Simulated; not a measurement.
SiS2 (Ibam, No. 72)

Calculation: LDA (PAW).

Settings: plane-wave cutoff 520 eV, 8×8×8 k mesh, Fermi–Dirac smearing 0.01 eV, scalar-relativistic PAW data made under PBE.

Cell (relaxed at this level):

```cif
data_S4Si2
_chemical_formula_sum 'Si2 S4'
_space_group_name_H-M_alt 'P 1'
_space_group_IT_number 1
_cell_length_a 5.88065
_cell_length_b 5.88065
_cell_length_c 5.88065
_cell_angle_alpha 121.552
_cell_angle_beta 85.135
_cell_angle_gamma 124.162
loop_
_space_group_symop_operation_xyz
  'x, y, z'
loop_
_atom_site_label
_atom_site_type_symbol
_atom_site_fract_x
_atom_site_fract_y
_atom_site_fract_z
_atom_site_occupancy
Si1 Si 0.75000 0.75000 0.00000 1
Si2 Si 0.25000 0.25000 0.00000 1
S1 S 0.87264 0.79252 0.66516 1
S2 S 0.12736 0.20748 0.33484 1
S3 S 0.62736 0.29252 0.91988 1
S4 S 0.37264 0.70748 0.08012 1
```

- band gap: 2.47 eV (on the SCF k mesh)
- direct gap at Γ: 3.56 eV
- bulk modulus: 11.7 GPa

Note: the bulk modulus is −V dP/dV from two relaxed cells at ±2 % in volume; the volume lies 7 % below that of the published cell.

Static lattice: no zero-point or thermal effects.
